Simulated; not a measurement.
The reference is CsSnI$_{3}$ in the cubic perovskite structure (space group Pm-3m, No. 221; a = 6.2713 Å). Axes: x, y, z lie along the cube axes.

All numbers come from PBE, PAW, 420 eV (no spin-orbit coupling).

Before the change:

| Quantity | Value |
|---|---|
| Shortest interatomic distance | 3.136 Å |
| Hole mass | 0.048 mₑ (at R) |

Modification: uniaxial strain ε_zz = +0.60 %, all other strain components held at zero, atoms relaxed at fixed cell.

Question: What does the calculation give for the shortest interatomic distance, hole mass and stress after the change?

Answer: The shortest interatomic distance is still 3.136 Å; the hole mass changes from 0.048 mₑ (at R) to 0.051 mₑ (at R); the stress (xx, yy, zz, yz, xz, xy; compression positive) amounts to (0.08, 0.08, -0.11, 0.00, 0.00, 0.00) GPa.

Spin-orbit coupling, missing from the scalar runs, can matter with I. The levels and masses belong to the bands next to the band gap. Masses are band curvatures over ±0.01 Å⁻¹ around the edge. No phonon test of stability was made. Many cubic perovskites are stable only at high temperature; tilts and polar distortions were not tested.
